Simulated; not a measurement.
Adsorption energy and surface dipole of Br on the 1x1 (100) surface of monoclinic HfO2 (cut with top plane 2 O), one in a 1x1 cell, started at the site 'bridge O-O (span 5.3 Å)', worked from the runs' numbers; total energies count from the potentials' own zero.

Host crystal: monoclinic HfO2, with a band gap (PBE, scalar-relativistic without spin-orbit coupling).

Method: r2SCAN, at the PBE geometry (plane waves to 500 eV, PAW).

Model: 25-atom slab, 9.3 Å thick at the start under the adsorbate (thin: gaps and levels are the slab's own), 4x4x1 mesh, Fermi-Dirac 0.01 eV, dipole correction, single point; no symmetry held, on the structure that PBE left; spin-polarised, ending with about 1.0 μB a cell; orders that need a larger cell were not tried, no spin-orbit, no U, no dispersion correction. The program's check for a lower electronic state was not made. At the end it is bonded to Hf. In PBE it is, or lies within 0.03 eV of, the lowest of the starts that converged; the order may differ at this level.

```
quantity                                                             value
----------------------------------------------------------  --------------
slab with the adsorbate                                     -137797.641 eV
clean slab, same cell and mesh                              -135004.801 eV
reference, ½ Br2(g)                                           -2792.677 eV
area of the cell                                                  27.90 Å²
change of the step from the bottom to the top vacuum level        0.000 eV
```

Problem. What is the adsorption energy against this reference?

Solution. E(slab + adsorbate) − E(slab) − E(reference) = -0.16 eV, so in this state the adsorbate is more stable than in the reference, at a coverage of 3.58 a nm².
